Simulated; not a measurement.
For tetragonal ZrO₂ (model structure), PBE (plane waves, PAW) gives:

```
Property                          Value
------------------------------  -------
equilibrium lattice constant a  3.621 Å
c axis length                   5.283 Å
```

Q: What does HSE06 (plane waves, PAW) give for the same quantities?

A: 
- lattice constant a: 3.588 Å (shrinks by 0.9 %)
- lattice parameter c: 5.201 Å (falls by 1.6 %)

Changes are worked out from the printed values.

Unless a cell is named, each level is at its own relaxed cell (PBE 11.54, HSE06 11.16 Å³/atom).

The program's density-functional and Hartree–Fock values are scalar-relativistic unless marked +SOC, with PAW data made under PBE.

A model structure was made by putting elements into a prototype or built by hand; it is no filed structure, need not be a known phase, and can be a saddle point held by its symmetry.
